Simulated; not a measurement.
Consider this model of amorphous silicon oxide (Si24O47). The frame is taken from the quench, at a set temperature of 300 K (mean kinetic temperature of the stretch 320 K), run with the CHGNet potential and a short-range wall. O atoms were pushed apart under 1.9 Å during the dynamics, to hinder bonds among them. The volume is set by the preparation, not predicted. It is a model cell: composition and starting density were chosen by hand, and all elements were melted together. Formal charges leave 2 electrons over. The stretch lasted under a few ps.

```yaml
crystal:
  lattice:
    - [10.24510, 0.00000, 0.00000]
    - [0.00000, 10.24510, 0.00000]
    - [0.00000, 0.00000, 10.24510]
  atoms:
    - { symbol: Si, position: [0.36758, 0.82726, 0.99373] }
    - { symbol: Si, position: [0.24060, 0.95806, 0.46508] }
    - { symbol: Si, position: [0.23434, 0.44421, 0.81784] }
    - { symbol: Si, position: [0.38880, 0.59145, 0.61749] }
    - { symbol: Si, position: [0.70106, 0.91029, 0.29169] }
    - { symbol: Si, position: [0.02881, 0.18103, 0.12909] }
    - { symbol: Si, position: [0.31355, 0.54348, 0.07841] }
    - { symbol: Si, position: [0.96594, 0.31246, 0.85833] }
    - { symbol: Si, position: [0.07318, 0.90204, 0.02905] }
    - { symbol: Si, position: [0.88751, 0.15435, 0.61726] }
    - { symbol: Si, position: [0.78088, 0.55882, 0.89183] }
    - { symbol: Si, position: [0.81643, 0.63234, 0.59132] }
    - { symbol: Si, position: [0.48149, 0.33456, 0.71640] }
    - { symbol: Si, position: [0.43164, 0.88195, 0.68662] }
    - { symbol: Si, position: [0.58720, 0.45937, 0.10440] }
    - { symbol: Si, position: [0.24823, 0.20540, 0.31783] }
    - { symbol: Si, position: [0.67854, 0.64192, 0.33291] }
    - { symbol: Si, position: [0.84592, 0.75328, 0.11993] }
    - { symbol: Si, position: [0.96367, 0.40388, 0.46472] }
    - { symbol: Si, position: [0.94632, 0.89348, 0.49035] }
    - { symbol: Si, position: [0.59105, 0.14059, 0.65743] }
    - { symbol: Si, position: [0.25350, 0.47718, 0.36370] }
    - { symbol: Si, position: [0.79562, 0.29850, 0.23140] }
    - { symbol: Si, position: [0.43989, 0.99610, 0.24204] }
    - { symbol: O, position: [0.10070, 0.04108, 0.10456] }
    - { symbol: O, position: [0.59652, 0.02887, 0.28031] }
    - { symbol: O, position: [0.97348, 0.25901, 0.53206] }
    - { symbol: O, position: [0.88336, 0.17461, 0.18878] }
    - { symbol: O, position: [0.83916, 0.93317, 0.37129] }
    - { symbol: O, position: [0.26935, 0.57388, 0.71950] }
    - { symbol: O, position: [0.35154, 0.91445, 0.35588] }
    - { symbol: O, position: [0.94795, 0.00926, 0.59436] }
    - { symbol: O, position: [0.85279, 0.42194, 0.87952] }
    - { symbol: O, position: [0.89404, 0.18746, 0.77538] }
    - { symbol: O, position: [0.42407, 0.92659, 0.10254] }
    - { symbol: O, position: [0.90910, 0.50315, 0.56794] }
    - { symbol: O, position: [0.31358, 0.33514, 0.38207] }
    - { symbol: O, position: [0.58529, 0.53674, 0.25560] }
    - { symbol: O, position: [0.85944, 0.67226, 0.97541] }
    - { symbol: O, position: [0.34708, 0.57257, 0.46135] }
    - { symbol: O, position: [0.81956, 0.65757, 0.24446] }
    - { symbol: O, position: [0.20947, 0.84768, 0.97064] }
    - { symbol: O, position: [0.59217, 0.24310, 0.78729] }
    - { symbol: O, position: [0.61741, 0.78252, 0.33948] }
    - { symbol: O, position: [0.64793, 0.52745, 0.97657] }
    - { symbol: O, position: [0.37294, 0.14458, 0.22798] }
    - { symbol: O, position: [0.24059, 0.54397, 0.21788] }
    - { symbol: O, position: [0.30104, 0.93031, 0.60711] }
    - { symbol: O, position: [0.43234, 0.43497, 0.07469] }
    - { symbol: O, position: [0.00225, 0.80472, 0.13656] }
    - { symbol: O, position: [0.47077, 0.22282, 0.59438] }
    - { symbol: O, position: [0.73827, 0.87355, 0.13247] }
    - { symbol: O, position: [0.21793, 0.50563, 0.96256] }
    - { symbol: O, position: [0.12167, 0.26023, 0.23020] }
    - { symbol: O, position: [0.55516, 0.98519, 0.66148] }
    - { symbol: O, position: [0.09322, 0.37263, 0.78333] }
    - { symbol: O, position: [0.09419, 0.88196, 0.45073] }
    - { symbol: O, position: [0.70591, 0.59939, 0.48233] }
    - { symbol: O, position: [0.89000, 0.76330, 0.56140] }
    - { symbol: O, position: [0.19977, 0.10961, 0.43028] }
    - { symbol: O, position: [0.37964, 0.67878, 0.03682] }
    - { symbol: O, position: [0.09682, 0.46622, 0.40314] }
    - { symbol: O, position: [0.01786, 0.26394, 0.99499] }
    - { symbol: O, position: [0.42165, 0.86335, 0.84844] }
    - { symbol: O, position: [0.34783, 0.34066, 0.80070] }
    - { symbol: O, position: [0.73350, 0.14435, 0.57547] }
    - { symbol: O, position: [0.85452, 0.38722, 0.34076] }
    - { symbol: O, position: [0.68048, 0.32922, 0.13558] }
    - { symbol: O, position: [0.75904, 0.61531, 0.73967] }
    - { symbol: O, position: [0.45764, 0.73583, 0.63354] }
    - { symbol: O, position: [0.50305, 0.48481, 0.65498] }
```

These are PBE, scalar-relativistic without spin-orbit coupling (plane waves to 420 eV, PAW) values and carry that method's errors. Sampling: the zone centre alone; Fermi-Dirac width 0.02 eV; no spin polarisation. Si9 and Si23 have only three O neighbours each and lie far apart, so each may hold an unpaired electron. This run forces all electrons into pairs, and a spin-polarised one could give other forces around these two atoms.

**Question.** What static pressure (without the ions' kinetic part) does the frame have on this sampling and cutoff?

**Answer.** -0.05 GPa

**Question.** Give the DFT forces beside those of the CHGNet potential, and the mean absolute difference of the components.

**Answer.** 
```json
[
 {"atom": "Si1", "Fx": "-1.81", "Fy": "1.39", "Fz": "-1.38", "Fx CHGNet": "-0.95", "Fy CHGNet": "1.17", "Fz CHGNet": "-1.36"},
 {"atom": "Si2", "Fx": "-1.24", "Fy": "-0.50", "Fz": "-1.22", "Fx CHGNet": "-1.15", "Fy CHGNet": "-0.50", "Fz CHGNet": "-1.02"},
 {"atom": "Si3", "Fx": "-2.13", "Fy": "1.75", "Fz": "-0.76", "Fx CHGNet": "-1.76", "Fy CHGNet": "1.65", "Fz CHGNet": "-0.92"},
 {"atom": "Si4", "Fx": "0.76", "Fy": "0.53", "Fz": "-1.24", "Fx CHGNet": "0.72", "Fy CHGNet": "0.51", "Fz CHGNet": "-1.32"},
 {"atom": "Si5", "Fx": "1.27", "Fy": "-0.26", "Fz": "-1.56", "Fx CHGNet": "0.90", "Fy CHGNet": "-0.25", "Fz CHGNet": "-1.12"},
 {"atom": "Si6", "Fx": "1.71", "Fy": "-0.98", "Fz": "-1.16", "Fx CHGNet": "1.19", "Fy CHGNet": "-0.10", "Fz CHGNet": "-0.86"},
 {"atom": "Si7", "Fx": "0.80", "Fy": "-0.44", "Fz": "0.46", "Fx CHGNet": "0.71", "Fy CHGNet": "-0.53", "Fz CHGNet": "0.52"},
 {"atom": "Si8", "Fx": "-0.92", "Fy": "-0.67", "Fz": "-1.85", "Fx CHGNet": "-0.87", "Fy CHGNet": "-0.59", "Fz CHGNet": "-1.92"},
 {"atom": "Si9", "Fx": "-1.61", "Fy": "0.05", "Fz": "-1.48", "Fx CHGNet": "-0.40", "Fy CHGNet": "-0.05", "Fz CHGNet": "-0.10"},
 {"atom": "Si10", "Fx": "0.15", "Fy": "-0.38", "Fz": "0.96", "Fx CHGNet": "-0.12", "Fy CHGNet": "-0.38", "Fz CHGNet": "0.81"},
 {"atom": "Si11", "Fx": "0.09", "Fy": "1.80", "Fz": "-0.64", "Fx CHGNet": "-0.20", "Fy CHGNet": "1.51", "Fz CHGNet": "-0.99"},
 {"atom": "Si12", "Fx": "-0.63", "Fy": "-2.55", "Fz": "0.74", "Fx CHGNet": "-0.71", "Fy CHGNet": "-2.44", "Fz CHGNet": "0.77"},
 {"atom": "Si13", "Fx": "-0.84", "Fy": "0.82", "Fz": "-1.61", "Fx CHGNet": "-0.65", "Fy CHGNet": "0.78", "Fz CHGNet": "-1.59"},
 {"atom": "Si14", "Fx": "0.29", "Fy": "-0.08", "Fz": "1.49", "Fx CHGNet": "0.54", "Fy CHGNet": "0.07", "Fz CHGNet": "1.13"},
 {"atom": "Si15", "Fx": "-0.73", "Fy": "0.63", "Fz": "1.96", "Fx CHGNet": "-0.79", "Fy CHGNet": "0.58", "Fz CHGNet": "1.87"},
 {"atom": "Si16", "Fx": "1.38", "Fy": "0.26", "Fz": "-1.93", "Fx CHGNet": "1.46", "Fy CHGNet": "0.46", "Fz CHGNet": "-1.61"},
 {"atom": "Si17", "Fx": "1.43", "Fy": "-2.21", "Fz": "-0.91", "Fx CHGNet": "1.23", "Fy CHGNet": "-2.03", "Fz CHGNet": "-0.63"},
 {"atom": "Si18", "Fx": "2.45", "Fy": "0.29", "Fz": "-1.43", "Fx CHGNet": "1.46", "Fy CHGNet": "-0.09", "Fz CHGNet": "-1.11"},
 {"atom": "Si19", "Fx": "0.80", "Fy": "-0.49", "Fz": "-1.09", "Fx CHGNet": "0.79", "Fy CHGNet": "-0.35", "Fz CHGNet": "-0.98"},
 {"atom": "Si20", "Fx": "-1.95", "Fy": "0.28", "Fz": "-0.43", "Fx CHGNet": "-1.89", "Fy CHGNet": "0.22", "Fz CHGNet": "-0.29"},
 {"atom": "Si21", "Fx": "1.64", "Fy": "-0.93", "Fz": "-0.85", "Fx CHGNet": "1.30", "Fy CHGNet": "-0.78", "Fz CHGNet": "-0.84"},
 {"atom": "Si22", "Fx": "-0.79", "Fy": "2.30", "Fz": "1.09", "Fx CHGNet": "-0.46", "Fy CHGNet": "2.27", "Fz CHGNet": "1.31"},
 {"atom": "Si23", "Fx": "0.06", "Fy": "-1.89", "Fz": "0.91", "Fx CHGNet": "0.61", "Fy CHGNet": "-1.26", "Fz CHGNet": "0.18"},
 {"atom": "Si24", "Fx": "-1.21", "Fy": "1.41", "Fz": "0.86", "Fx CHGNet": "-1.11", "Fy CHGNet": "1.38", "Fz CHGNet": "1.05"},
 {"atom": "O25", "Fx": "0.03", "Fy": "1.06", "Fz": "0.89", "Fx CHGNet": "-0.40", "Fy CHGNet": "0.25", "Fz CHGNet": "0.18"},
 {"atom": "O26", "Fx": "-1.02", "Fy": "-0.27", "Fz": "0.25", "Fx CHGNet": "-0.96", "Fy CHGNet": "-0.28", "Fz CHGNet": "0.07"},
 {"atom": "O27", "Fx": "-0.23", "Fy": "0.28", "Fz": "-0.35", "Fx CHGNet": "-0.19", "Fy CHGNet": "0.22", "Fz CHGNet": "-0.26"},
 {"atom": "O28", "Fx": "-1.09", "Fy": "-0.07", "Fz": "0.31", "Fx CHGNet": "-1.28", "Fy CHGNet": "0.14", "Fz CHGNet": "0.45"},
 {"atom": "O29", "Fx": "-0.22", "Fy": "-0.24", "Fz": "0.31", "Fx CHGNet": "-0.16", "Fy CHGNet": "-0.30", "Fz CHGNet": "0.15"},
 {"atom": "O30", "Fx": "-0.93", "Fy": "-1.27", "Fz": "0.73", "Fx CHGNet": "-0.97", "Fy CHGNet": "-1.25", "Fz CHGNet": "0.86"},
 {"atom": "O31", "Fx": "0.42", "Fy": "0.51", "Fz": "-0.49", "Fx CHGNet": "0.49", "Fy CHGNet": "0.52", "Fz CHGNet": "-0.65"},
 {"atom": "O32", "Fx": "-0.32", "Fy": "1.23", "Fz": "0.89", "Fx CHGNet": "-0.32", "Fy CHGNet": "1.17", "Fz CHGNet": "0.90"},
 {"atom": "O33", "Fx": "0.80", "Fy": "-0.73", "Fz": "0.02", "Fx CHGNet": "0.82", "Fy CHGNet": "-0.74", "Fz CHGNet": "0.10"},
 {"atom": "O34", "Fx": "1.17", "Fy": "1.46", "Fz": "0.02", "Fx CHGNet": "1.17", "Fy CHGNet": "1.43", "Fz CHGNet": "0.19"},
 {"atom": "O35", "Fx": "0.63", "Fy": "-0.38", "Fz": "-0.09", "Fx CHGNet": "0.39", "Fy CHGNet": "-0.42", "Fz CHGNet": "-0.18"},
 {"atom": "O36", "Fx": "-0.07", "Fy": "0.96", "Fz": "1.24", "Fx CHGNet": "-0.02", "Fy CHGNet": "0.89", "Fz CHGNet": "1.07"},
 {"atom": "O37", "Fx": "0.32", "Fy": "-0.48", "Fz": "-0.30", "Fx CHGNet": "0.28", "Fy CHGNet": "-0.64", "Fz CHGNet": "-0.44"},
 {"atom": "O38", "Fx": "0.42", "Fy": "-0.32", "Fz": "-1.66", "Fx CHGNet": "0.56", "Fy CHGNet": "-0.30", "Fz CHGNet": "-1.78"},
 {"atom": "O39", "Fx": "-1.00", "Fy": "0.10", "Fz": "0.84", "Fx CHGNet": "-0.77", "Fy CHGNet": "0.28", "Fz CHGNet": "0.98"},
 {"atom": "O40", "Fx": "-1.06", "Fy": "-0.42", "Fz": "0.13", "Fx CHGNet": "-1.11", "Fy CHGNet": "-0.51", "Fz CHGNet": "0.00"},
 {"atom": "O41", "Fx": "-1.12", "Fy": "-0.69", "Fz": "0.74", "Fx CHGNet": "-0.91", "Fy CHGNet": "-0.53", "Fz CHGNet": "0.56"},
 {"atom": "O42", "Fx": "0.63", "Fy": "-0.10", "Fz": "0.69", "Fx CHGNet": "-0.07", "Fy CHGNet": "0.09", "Fz CHGNet": "0.46"},
 {"atom": "O43", "Fx": "0.85", "Fy": "-0.11", "Fz": "0.47", "Fx CHGNet": "0.84", "Fy CHGNet": "-0.16", "Fz CHGNet": "0.65"},
 {"atom": "O44", "Fx": "-0.94", "Fy": "2.11", "Fz": "0.31", "Fx CHGNet": "-0.75", "Fy CHGNet": "1.99", "Fz CHGNet": "0.13"},
 {"atom": "O45", "Fx": "-0.12", "Fy": "0.49", "Fz": "-0.39", "Fx CHGNet": "0.06", "Fy CHGNet": "0.54", "Fz CHGNet": "-0.18"},
 {"atom": "O46", "Fx": "-0.96", "Fy": "-0.63", "Fz": "0.94", "Fx CHGNet": "-0.98", "Fy CHGNet": "-0.62", "Fz CHGNet": "0.84"},
 {"atom": "O47", "Fx": "0.57", "Fy": "-0.18", "Fz": "0.52", "Fx CHGNet": "0.51", "Fy CHGNet": "-0.18", "Fz CHGNet": "0.42"},
 {"atom": "O48", "Fx": "0.02", "Fy": "0.43", "Fz": "0.86", "Fx CHGNet": "-0.03", "Fy CHGNet": "0.51", "Fz CHGNet": "0.79"},
 {"atom": "O49", "Fx": "0.85", "Fy": "-0.37", "Fz": "0.43", "Fx CHGNet": "0.80", "Fy CHGNet": "-0.35", "Fz CHGNet": "0.44"},
 {"atom": "O50", "Fx": "-1.15", "Fy": "-0.60", "Fz": "0.44", "Fx CHGNet": "-0.87", "Fy CHGNet": "-0.04", "Fz CHGNet": "-0.25"},
 {"atom": "O51", "Fx": "-0.47", "Fy": "0.82", "Fz": "-0.45", "Fx CHGNet": "-0.48", "Fy CHGNet": "0.78", "Fz CHGNet": "-0.55"},
 {"atom": "O52", "Fx": "0.49", "Fy": "-0.27", "Fz": "0.81", "Fx CHGNet": "0.67", "Fy CHGNet": "-0.20", "Fz CHGNet": "0.62"},
 {"atom": "O53", "Fx": "-1.00", "Fy": "-0.71", "Fz": "-0.65", "Fx CHGNet": "-1.02", "Fy CHGNet": "-0.62", "Fz CHGNet": "-0.64"},
 {"atom": "O54", "Fx": "1.03", "Fy": "-0.40", "Fz": "0.52", "Fx CHGNet": "0.91", "Fy CHGNet": "-0.56", "Fz CHGNet": "0.38"},
 {"atom": "O55", "Fx": "-0.64", "Fy": "-0.42", "Fz": "0.43", "Fx CHGNet": "-0.71", "Fy CHGNet": "-0.55", "Fz CHGNet": "0.56"},
 {"atom": "O56", "Fx": "0.70", "Fy": "0.56", "Fz": "-0.28", "Fx CHGNet": "0.45", "Fy CHGNet": "0.42", "Fz CHGNet": "-0.24"},
 {"atom": "O57", "Fx": "3.02", "Fy": "-0.42", "Fz": "-0.83", "Fx CHGNet": "2.87", "Fy CHGNet": "-0.46", "Fz CHGNet": "-0.91"},
 {"atom": "O58", "Fx": "-0.63", "Fy": "0.20", "Fz": "-0.34", "Fx CHGNet": "-0.48", "Fy CHGNet": "0.20", "Fz CHGNet": "-0.44"},
 {"atom": "O59", "Fx": "0.68", "Fy": "0.99", "Fz": "-0.09", "Fx CHGNet": "0.75", "Fy CHGNet": "1.07", "Fz CHGNet": "-0.15"},
 {"atom": "O60", "Fx": "0.10", "Fy": "-0.86", "Fz": "0.92", "Fx CHGNet": "0.13", "Fy CHGNet": "-0.87", "Fz CHGNet": "0.79"},
 {"atom": "O61", "Fx": "1.25", "Fy": "-0.03", "Fz": "0.53", "Fx CHGNet": "0.99", "Fy CHGNet": "0.22", "Fz CHGNet": "0.46"},
 {"atom": "O62", "Fx": "0.06", "Fy": "-0.18", "Fz": "0.70", "Fx CHGNet": "-0.14", "Fy CHGNet": "-0.22", "Fz CHGNet": "0.56"},
 {"atom": "O63", "Fx": "0.29", "Fy": "-0.40", "Fz": "1.18", "Fx CHGNet": "0.33", "Fy CHGNet": "-0.63", "Fz CHGNet": "1.21"},
 {"atom": "O64", "Fx": "0.50", "Fy": "0.35", "Fz": "-0.94", "Fx CHGNet": "0.20", "Fy CHGNet": "0.34", "Fz CHGNet": "-0.58"},
 {"atom": "O65", "Fx": "0.79", "Fy": "-0.99", "Fz": "0.23", "Fx CHGNet": "0.71", "Fy CHGNet": "-0.88", "Fz CHGNet": "0.32"},
 {"atom": "O66", "Fx": "-1.24", "Fy": "0.52", "Fz": "0.67", "Fx CHGNet": "-0.96", "Fy CHGNet": "0.50", "Fz CHGNet": "0.58"},
 {"atom": "O67", "Fx": "0.69", "Fy": "0.97", "Fz": "0.86", "Fx CHGNet": "0.55", "Fy CHGNet": "0.40", "Fz CHGNet": "0.79"},
 {"atom": "O68", "Fx": "-1.25", "Fy": "0.64", "Fz": "-1.08", "Fx CHGNet": "-0.99", "Fy CHGNet": "0.18", "Fz CHGNet": "-0.65"},
 {"atom": "O69", "Fx": "0.04", "Fy": "0.14", "Fz": "0.87", "Fx CHGNet": "0.13", "Fy CHGNet": "0.19", "Fz CHGNet": "0.96"},
 {"atom": "O70", "Fx": "0.03", "Fy": "-0.74", "Fz": "-0.45", "Fx CHGNet": "0.07", "Fy CHGNet": "-0.68", "Fz CHGNet": "-0.37"},
 {"atom": "O71", "Fx": "0.12", "Fy": "-1.66", "Fz": "0.76", "Fx CHGNet": "0.08", "Fy CHGNet": "-1.57", "Fz CHGNet": "0.80"}
]
```
(forces in eV/Å)
Mean absolute difference 0.170 eV/Å against an r.m.s. DFT component of 0.95 eV/Å.
